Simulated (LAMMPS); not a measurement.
Dislocation glide with the stress varied; first case: a periodic row of edge dislocations in Pt (fcc), 140 Å apart on the (111) plane, under a shear stress of 50 MPa at 300 K (18180 atoms).

Method: classical MD, pair style eam, the elements' _u3.eam files (universal-3 set of Foiles, Baskes and Daw), run in LAMMPS.

```
stress (MPa)        speed         drag
------------  -----------  -----------
50            750 ± 3 m/s  1.9e-5 Pa s
100           820 ± 3 m/s  3.4e-5 Pa s
200           833 ± 3 m/s  6.7e-5 Pa s
```

Caution (all rows): the speed rises far less than in proportion to the stress, so the drag given, τ b / v, is not the low-speed coefficient.

The ± values are statistical; the model's systematic error is not in them.
